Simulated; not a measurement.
ZrN with two functionals, 2 layers

Base system: ZrN in the rock salt structure (space group Fm-3m, No. 225; a = 4.595 Å). Axes: x, y, z lie along the cube axes.

(Cell as relaxed with PBE.)

Levels (PAW, earlier PAW set): PBE (420 eV, without spin-orbit coupling); r2SCAN (500 eV, without spin-orbit coupling).

Each level relaxes its own structure.

```tsv
base	PBE	r2SCAN
volume per atom	12.13 Å³	12.06 Å³
lattice parameter a	4.595 Å	4.586 Å
band gap	zero	zero
```

Modification: a free-standing slab of 2 layers (4 atoms, 2 a layer) is cut normal to the z axis, with 15 Å of vacuum and the in-plane cell held at bulk.

```csv
quantity,PBE,r2SCAN
excess energy per area of both faces (slab less bulk energy over the cell's area: twice a surface energy) (uncertain by up to 0.06 J/m²),2.8 J/m²,3.2 J/m²
band gap,zero,zero
shortest interatomic distance,2.241 Å,2.231 Å
```

PBE's excess energy per area of both faces lies 0.4 J/m² below r2SCAN's; PBE's shortest interatomic distance lies 0.0106 Å above r2SCAN's (0.5 %); the two agree on the band gap. Neither level is exact; r2SCAN is the comparison here, not a measurement.

Slab and bulk use different k-meshes, which limits the precision of the excess energy. Stability against distortions was not tested. The final runs are not spin-polarised. An odd electron count without spin: ZrN.
